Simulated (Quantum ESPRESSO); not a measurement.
Output of a Quantum ESPRESSO run (abridged):

```
     file Cu.pbe-dn-kjpaw_psl.1.0.0.UPF: wavefunction(s)  4S 3D renormalized
     file Sb.pbe-n-kjpaw_psl.1.0.0.UPF: wavefunction(s)  5S renormalized
     file O.pbe-n-kjpaw_psl.0.1.UPF: wavefunction(s)  2P renormalized
     G-vector sticks info
     --------------------
     sticks:   dense  smooth     PW     G-vecs:    dense   smooth      PW
     Sum        4027    2703    739               162631    88791   12695

     bravais-lattice index     =            3
     lattice parameter (alat)  =      14.7607  a.u.
     unit-cell volume          =    1608.0079 (a.u.)^3
     number of atoms/cell      =           19
     number of atomic types    =            3
     number of electrons       =       125.00
     number of Kohn-Sham states=           76
     kinetic-energy cutoff     =      55.0000  Ry
     charge density cutoff     =     330.0000  Ry
     scf convergence threshold =      1.0E-10
     mixing beta               =       0.4000
     number of iterations used =            8  plain     mixing
     Exchange-correlation= PBESOL
                           (   1   4  10   8   0   0   0)

     crystal axes: (cart. coord. in units of alat)
               a(1) = (   0.500000   0.500000   0.500000 )
               a(2) = (  -0.500000   0.500000   0.500000 )
               a(3) = (  -0.500000  -0.500000   0.500000 )

     reciprocal axes: (cart. coord. in units 2 pi/alat)
               b(1) = (  1.000000  0.000000  1.000000 )
               b(2) = ( -1.000000  1.000000  0.000000 )
               b(3) = (  0.000000 -1.000000  1.000000 )

     ./Cu.pbe-dn-kjpaw_psl.1.0.0.UPF
     Pseudo is Projector augmented-wave + core cor, Zval = 11.0
     Shape of augmentation charge: PSQ
     Using radial grid of 1199 points,  6 beta functions with:
     Q(r) pseudized with 0 coefficients

     ./Sb.pbe-n-kjpaw_psl.1.0.0.UPF
     Pseudo is Projector augmented-wave + core cor, Zval =  5.0
     Shape of augmentation charge: PSQ
   [... lines left out ...]
        13        O      tau(  13) = (   0.0000000   0.6858200   0.1851600  )
        14        O      tau(  14) = (  -0.5000000   0.1858200   0.3148400  )
        15        O      tau(  15) = (  -0.0000000   0.3141800   0.1851600  )
        16        O      tau(  16) = (   0.1858200   0.3148400   0.5000000  )
        17        O      tau(  17) = (  -0.6858200   0.1851600   0.0000000  )
        18        O      tau(  18) = (  -0.1858200   0.3148400   0.5000000  )
        19        O      tau(  19) = (  -0.3141800   0.1851600   0.0000000  )

     number of k points=     4  Gaussian smearing, width (Ry)=  0.0073
                       cart. coord. in units 2pi/alat
        k(    1) = (   0.0000000   0.0000000   0.0000000), wk =   0.0370370
        k(    2) = (   0.0000000  -0.3333333   0.3333333), wk =   0.4444444
        k(    3) = (  -0.3333333   0.6666667  -0.3333333), wk =   0.2962963
        k(    4) = (   0.0000000   0.0000000   0.6666667), wk =   0.2222222

     Dense  grid:   162631 G-vectors     FFT dimensions: (  75,  75,  75)

     Smooth grid:    88791 G-vectors     FFT dimensions: (  64,  64,  64)

     Initial potential from superposition of free atoms

     starting charge     124.9969, renormalised to     125.0000
     Self-consistent Calculation

     iteration #  1     ecut=    55.00 Ry     beta= 0.40
     Davidson diagonalization with overlap
     ethr =  1.00E-02,  avg # of iterations =  2.2

     total energy              =   -2491.89148448 Ry
     estimated scf accuracy    <       4.81707541 Ry

     total magnetization       =     2.41 Bohr mag/cell
     absolute magnetization    =     2.58 Bohr mag/cell

     iteration #  2     ecut=    55.00 Ry     beta= 0.40
     Davidson diagonalization with overlap
     ethr =  3.85E-03,  avg # of iterations =  2.0

     total energy              =   -2492.97541297 Ry
     estimated scf accuracy    <       2.78849232 Ry

     total magnetization       =     1.07 Bohr mag/cell
     absolute magnetization    =     1.11 Bohr mag/cell

     iteration #  3     ecut=    55.00 Ry     beta= 0.40
     Davidson diagonalization with overlap
     ethr =  2.23E-03,  avg # of iterations =  2.0

     total energy              =   -2493.35370122 Ry
     estimated scf accuracy    <       0.52262024 Ry

   [... lines left out ...]
     atom   1 (R=0.108)  charge=  8.7103  magn=  0.4349
     atom   2 (R=0.108)  charge=  8.7103  magn=  0.4349
     atom   3 (R=0.108)  charge=  8.7103  magn=  0.4349
     atom   4 (R=0.110)  charge=  0.8947  magn=  0.0001
     atom   5 (R=0.110)  charge=  0.8947  magn=  0.0001
     atom   6 (R=0.110)  charge=  0.8947  magn=  0.0001
     atom   7 (R=0.110)  charge=  0.8947  magn=  0.0001
     atom   8 (R=0.108)  charge=  5.5509  magn=  0.0529
     atom   9 (R=0.108)  charge=  5.5509  magn=  0.0529
     atom  10 (R=0.108)  charge=  5.5509  magn=  0.0529
     atom  11 (R=0.108)  charge=  5.5509  magn=  0.0529
     atom  12 (R=0.108)  charge=  5.5509  magn=  0.0529
     atom  13 (R=0.108)  charge=  5.5509  magn=  0.0529
     atom  14 (R=0.108)  charge=  5.5509  magn=  0.0529
     atom  15 (R=0.108)  charge=  5.5509  magn=  0.0529
     atom  16 (R=0.108)  charge=  5.5509  magn=  0.0529
     atom  17 (R=0.108)  charge=  5.5509  magn=  0.0529
     atom  18 (R=0.108)  charge=  5.5509  magn=  0.0529
     atom  19 (R=0.108)  charge=  5.5509  magn=  0.0529
     End of self-consistent calculation

 ------ SPIN UP ------------

          k = 0.0000 0.0000 0.0000 ( 11033 PWs)   bands (ev):

   -13.0028 -11.3666 -11.3666 -11.3666 -11.3123 -11.3123 -11.3123 -11.1906
   -11.1906 -11.1906 -10.6643 -10.6643  -2.9918  -2.9918  -2.9918  -0.1128
    -0.1128  -0.1128   0.5419   0.6491   0.6491   1.2396   1.2396   1.3716
     2.3883   2.6334   2.6334   2.6334   2.6802   2.6802   2.6802   3.0950
     3.0950   3.0950   3.3401   3.3401   3.3401   3.8399   3.8399   4.6162
     4.6162   4.6162   4.8235   4.8235   4.8235   4.8996   4.8996   4.8996
     5.3666   5.3872   5.3872   5.3972   5.3972   5.3972   5.4230   5.7391
     5.7391   5.7391   6.1937   6.3703   6.3703   6.7930   6.7930   6.7930
     9.9647   9.9647   9.9647  11.6033  11.6033  11.6033  12.2059  12.2059
    12.2059  12.2606  13.5287  13.5287

          k = 0.0000-0.3333 0.3333 ( 11078 PWs)   bands (ev):

   -12.7433 -12.0655 -11.7036 -11.6262 -11.3616 -11.2836 -11.1273 -10.9167
   -10.8733 -10.8192 -10.7223 -10.6250  -3.2830  -3.2052  -2.5302  -1.3919
     0.0682   0.3054   0.4840   1.2280   1.3417   1.4925   1.6605   1.7792
     1.9015   2.0681   2.1792   2.4538   2.5016   2.7107   2.9234   2.9586
     3.0824   3.1605   3.4528   3.5098   3.5558   3.7341   3.8267   4.1642
     4.4136   4.4939   4.5696   4.7427   4.9012   4.9470   4.9637   5.0689
     5.2876   5.3684   5.4012   5.4175   5.5844   5.6339   5.6634   5.6943
     5.7327   5.9523   6.1449   6.1848   6.4774   6.6881   6.7276   7.2141
     8.7732   9.4145   9.6196  11.3311  11.8769  12.3552  12.6180  12.7606
    12.8409  13.4751  13.7420  13.7639

   [... 2 blocks of this kind left out ...]

 ------ SPIN DOWN ----------

          k = 0.0000 0.0000 0.0000 ( 11033 PWs)   bands (ev):

   -12.9334 -11.2823 -11.2823 -11.2823 -11.2294 -11.2294 -11.2294 -11.1048
   -11.1048 -11.1048 -10.5729 -10.5729  -2.9486  -2.9486  -2.9486  -0.0679
    -0.0679  -0.0679   0.6285   0.6913   0.6913   1.3311   1.3311   1.4169
     2.4550   2.7453   2.7453   2.7453   3.1195   3.1195   3.1195   3.1905
     3.1905   3.1905   3.4486   3.4486   3.4486   3.9827   3.9827   4.6930
   [... lines left out ...]
     the Fermi energy is     7.3952 ev
!    total energy              =   -2493.44579917 Ry
     total magnetization       =     1.97 Bohr mag/cell
     absolute magnetization    =     2.10 Bohr mag/cell
   [... lines left out ...]
     atom    7 type  2   force =     0.00000000    0.00000000   -0.00000000
     atom    8 type  3   force =    -0.00557159   -0.00000000    0.00919458
     atom    9 type  3   force =     0.00557159   -0.00000000   -0.00919458
     atom   10 type  3   force =    -0.00557159   -0.00000000   -0.00919458
     atom   11 type  3   force =     0.00557159    0.00000000    0.00919458
     atom   12 type  3   force =     0.00000000    0.00919458    0.00557159
     atom   13 type  3   force =     0.00000000   -0.00919458   -0.00557159
     atom   14 type  3   force =    -0.00000000   -0.00919458    0.00557159
     atom   15 type  3   force =    -0.00000000    0.00919458   -0.00557159
     atom   16 type  3   force =    -0.00919458    0.00557159    0.00000000
     atom   17 type  3   force =     0.00919458   -0.00557159    0.00000000
     atom   18 type  3   force =     0.00919458    0.00557159    0.00000000
     atom   19 type  3   force =    -0.00919458   -0.00557159    0.00000000

     Total force =     0.037242     Total SCF correction =     0.000007

          total   stress  (Ry/bohr**3)                   (kbar)     P=     -101.93
  -0.00069292  -0.00000000   0.00000000         -101.93       -0.00        0.00
  -0.00000000  -0.00069292  -0.00000000           -0.00     -101.93       -0.00
   0.00000000  -0.00000000  -0.00069292            0.00       -0.00     -101.93

   JOB DONE.
```

**Question.** Write an input that gives this output.

**Answer.** Other spellings and defaults could give the same log, and not every line can be read from it. The input that was run (DFT, PBEsol, plane waves, PSlibrary PAW (PBE) pseudopotentials):

```fortran
&control
    calculation = 'scf'
    outdir = './out'
    pseudo_dir = './'
    tprnfor = .true.
    tstress = .true.
/
&system
    ibrav = 3
    A = 7.8110100000
    nat = 19
    ntyp = 3
    ecutwfc = 55
    ecutrho = 330
    occupations = 'smearing'
    smearing = 'gaussian'
    degauss = 0.0073499
    nspin = 2
    starting_magnetization(1) = 0.091
    input_dft = 'pbesol'
/
&electrons
    conv_thr = 1.0d-10
    mixing_beta = 0.4
/
ATOMIC_SPECIES
Cu    63.5460  Cu.pbe-dn-kjpaw_psl.1.0.0.UPF
Sb   121.7600  Sb.pbe-n-kjpaw_psl.1.0.0.UPF
O     15.9990  O.pbe-n-kjpaw_psl.0.1.UPF
ATOMIC_POSITIONS crystal
Cu    0.0000000000    0.5000000000   -0.5000000000
Cu   -0.5000000000    0.5000000000    0.0000000000
Cu    0.5000000000    0.0000000000    0.5000000000
Sb    0.0000000000    0.5000000000    0.0000000000
Sb    0.0000000000    0.0000000000    0.5000000000
Sb    0.5000000000    0.0000000000    0.0000000000
Sb   -0.5000000000    0.5000000000   -0.5000000000
O    -0.5006600000    0.8148400000   -0.6858200000
O     0.5006600000    0.1851600000    0.6858200000
O    -0.1290200000    0.8148400000   -0.3141800000
O     0.1290200000    0.1851600000    0.3141800000
O    -0.1851600000    0.3141800000    0.5006600000
O     0.1851600000    0.6858200000   -0.5006600000
O    -0.1851600000    0.6858200000    0.1290200000
O     0.1851600000    0.3141800000   -0.1290200000
O     0.6858200000    0.1290200000    0.1851600000
O    -0.6858200000    0.8709800000   -0.1851600000
O     0.3141800000    0.5006600000    0.1851600000
O    -0.3141800000    0.4993400000   -0.1851600000
K_POINTS automatic
3 3 3  0 0 0
```

The starting cell comes from a database of computed structures (which also holds hypothetical and non-ambient phases and stackings), without a prior relaxation at this level. Its lattice was rescaled by a random factor within 2.5 % of one. The magnetic order is the one reached from the typed start; others were not searched systematically. With a pressure of about -10 GPa the cell is away from its equilibrium volume at this level.
